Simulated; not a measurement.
The starting structures come from a database of crystals and need not be the phases stable at ambient conditions.

Given:

```
CELL_PARAMETERS angstrom
      3.60075     0.00000     0.00000
      0.00000     3.60075     0.00000
      0.00000     0.00000     6.30515
ATOMIC_POSITIONS crystal
  Fe 0.50000 0.50000 0.00000
  Fe 0.00000 0.00000 0.00000
  Te 0.00000 0.50000 0.70868
  Te 0.50000 0.00000 0.29132
```

The cell was relaxed by PBE-D3(BJ); by PBEsol it stands under a pressure of -1.3 GPa.

Signs of the converged moments (0: under 0.4 μB), in the order of the atoms: + + 0 0.

The collinear ferromagnetic order is imposed and was not compared with others; real FeTe orders antiferromagnetically at low temperature, so the magnetisation, anisotropy field and hardness below are those of a hypothetical ferromagnet. The moments are laid along axes of the conventional cell, in Cartesian components: c = (0.00, 0.00, 1.00); a = (1.00, 0.00, 0.00); a+b = (0.71, 0.71, 0.00). Mesh 14×14×8, Fermi-Dirac width 0.05 eV; energies are free energies at that width, and shape anisotropy is left out.

Compute, with PBEsol with self-consistent spin-orbit coupling, the easy direction and the energies of the other directions.

Lowest: c. E(a) − E(c) = 1.4 meV a cell (2.7 MJ/m³); E(a+b) − E(c) = 1.4 meV a cell (2.7 MJ/m³).

The magnetisation is 0.47 MA/m. Give the anisotropy field and the hardness parameter κ = √(K/(μ₀M²)).

With K ≈ 2.7 MJ/m³: μ₀H_a = 2K/M = 11 T and κ = 3.1, without thermal spin disorder.
